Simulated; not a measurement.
Base system: YNbN$_{3}$ (hypothetical crystal, made by putting these elements on the sites of a known structure type; space group R3c, No. 161; a = 5.6310 Å, c = 14.3070 Å (hexagonal axes); weakly magnetic (sensitive to the mesh)).

(Cell as relaxed with PBE.)

Levels (PAW): PBE (420 eV, no spin-orbit coupling); PBEsol (420 eV, no SOC).

Each level relaxes its own structure.

```csv
base,PBE,PBEsol
volume per atom,13.10 Å³,12.65 Å³
lattice parameter a,5.631 Å,5.586 Å
band gap,zero,zero
largest site moment,0.26 μB,0.25 μB
```

Modification: cell and atoms relaxed at a pressure of 0.7 GPa.

```
quantity                           PBE      PBEsol
-----------------------------  -------  ----------
shortest interatomic distance  1.982 Å  (withheld)
c/a ratio                        2.535  (withheld)
band gap                          zero  (withheld)
```

Predict the PBEsol column.


- shortest interatomic distance, PBEsol: 1.974 Å
- c/a ratio, PBEsol: 2.509
- band gap, PBEsol: zero

PBE's shortest interatomic distance lies 0.0074 Å above PBEsol's (0.4 %); PBE's c/a ratio lies 0.026 above PBEsol's; the two agree on the band gap. Neither level is exact; PBEsol is the comparison here, not a measurement.

Other magnetic orders were not ruled out. Load acts through the strain it causes; cell and atoms are relaxed under it. Stability against distortions was not tested.
